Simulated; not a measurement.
# What biaxial strain +3.56 %, plane normal [001], relaxed out of plane does to Fe

The reference is Fe in the hcp (Mg type) structure (space group P6_3/mmc, No. 194; a = 2.430 Å, c = 3.844 Å; not spin-polarised; a cell from a computed database, its experimental status unchecked; relaxed with 0.1 eV smearing). Axes: x lies along a and z along c of the hexagonal cell.

Perturbation: biaxial strain +3.56 %, plane normal [001], relaxed out of plane (Cartesian); in-plane vectors clamped, the third vector and the atoms free.

Level of theory: PBEsol, PAW, cutoff 420 eV, scalar-relativistic without spin-orbit coupling. Settings: 27×27×15 k-points, 0.1 eV Fermi–Dirac smearing.

- Volume per atom = 10.35 Å³ (base 9.83 Å³)
- Space group = P6_3/mmc (No. 194) (base P6_3/mmc (No. 194))
- Shortest interatomic distance = 2.382 Å (base 2.379 Å)
- Pressure (mean of the normal stresses, compression positive) = -13.8 GPa (base 0.0 GPa)
- Band gap = zero (base zero)
- Out-of-plane strain = -1.75 %
- Ratio −ε⊥/ε∥ = 0.49
- Mean in-plane stress (compression positive) = -20.6 GPa

No phonon test of stability was made. Starting moments died away, wholly or in part, for the base; another magnetic solution may exist. All final runs are without spin polarisation. This is not the structure that Fe has at room temperature and ambient pressure.
